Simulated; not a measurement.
The parent structure is AlV (space group Cmmm, No. 65; a = 3.5783 Å, b = 3.8917 Å, c = 4.0321 Å; a cell from a computed database, its experimental status unchecked).

All numbers come from r2SCAN, scalar-relativistic without spin-orbit coupling.

For the base:

The volume per atom is 14.04 Å³.

Modification: a hydrostatic pressure of 9 GPa.

What does the calculation give for the volume per atom after the change?

The volume per atom shrinks by 0.72 Å³ (14.04 Å³ → 13.32 Å³).

Load acts through the strain it causes; cell and atoms are relaxed under it. Whether these cells are dynamically stable was not tested. Competing high-pressure phases were not computed. Seeded moments were not kept for the base. The final runs are not spin-polarised.
